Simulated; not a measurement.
# Amorphous Si24O48H2

A CHGNet melt-quench gave the starting glass, which DFT then relaxed. O atoms were pushed apart under 1.9 Å during the dynamics, to hinder bonds among them. The hot cell started wider than the set density and was brought back towards it in steps. It is the lowest in DFT energy of 2 quenches. It is a model cell: composition and starting density were chosen by hand, and all elements were melted together. No dispersion term was used. It was annealed in between by ab initio MD, 121 steps of 0.5 fs from 1760 K. Cycles of charging and discharging annealed it further.

Methods: PBE, scalar-relativistic without spin-orbit coupling; r2SCAN, scalar-relativistic without spin-orbit coupling; HSE06, scalar-relativistic without spin-orbit coupling. Geometry, pressure, stress and energy are those of the PBE run. Its sampling: a 2×2×2 Γ-centred mesh; Fermi-Dirac width 0.02 eV; no spin polarisation. Other functionals are single points at the zone centre (r2SCAN at 500 eV; exact exchange cut at the cell's faces), free to take moments where seeds were set. The usual formal charges leave 2 electrons over, so the level spacing at the Fermi energy parts defect or band states and needn't be the band gap. At PBE the levels at the filled edge of the gap are localised (band-tail or defect states), and the nearest spread-out levels lie 5.2 eV apart at the zone centre.

```json
{
  "number_of_atoms_in_the_cell": "74",
  "Density (held, not predicted)": "2.16 g/cm³",
  "volume_per_atom": "101.0 bohr³",
  "Pressure on a 2×2×2 Γ-centred mesh": "0.07 GPa",
  "Largest force and stress component on that mesh (the relaxation ran on the zone centre alone)": "0.04 eV/Å and 1.8 GPa",
  "Energy relative to alpha cristobalite + H2 gas (lowest mix at this level among the phases computed, not always the ambient ones)": "0.144 eV/atom",
  "Level spacing at the Fermi energy on a 2×2×2 Γ-centred mesh (PBE)": "3.27 eV",
  "Level spacing at the Fermi energy at the zone centre (PBE)": "3.33 eV",
  "Level spacing at the Fermi energy at the zone centre (r2SCAN)": "3.86 eV",
  "Level spacing at the Fermi energy at the zone centre (HSE06)": "4.65 eV"
}
```

Cut-offs for bonds: Si-Si 2.60 Å, Si-O 1.94 Å, Si-H 1.70 Å, O-O 1.58 Å, O-H 1.16 Å, H-H 0.90 Å. Two cations that share two anions don't count as bonded, nor two that share one unless they lie closer than Si-Si 2.38 Å.

```
Quantity                                                                                              Value
---------------------------------  ------------------------------------------------------------------------
Mean coordination of Si by anions  3.96 (1 with 3, 23 with 4); 2 close contacts or bonds to cations besides
Mean coordination of O                                                           2.02 (47 with 2, 1 with 3)
Mean coordination of H                                                                      1.00 (2 with 1)
Mean Si-O bond                                                         1.644 Å (spread 0.034 Å, 95 counted)
Mean Si-Si bond                                                         2.550 Å (spread 0.000 Å, 1 counted)
```

Its density started from a set value of 2.16 g/cm³. The quench (nominally 390 K/ps over its main leg) was far faster than any real one, so the model tends to hold more defects than a real film. One small periodic cell is one sample of the glass; other quenches scatter about these values. The volume was held where the preparation left it, at a PBE pressure of 0.1 GPa. Stress components on the final sampling reach 1.8 GPa. Cycles of charging lowered its energy after that relaxation.
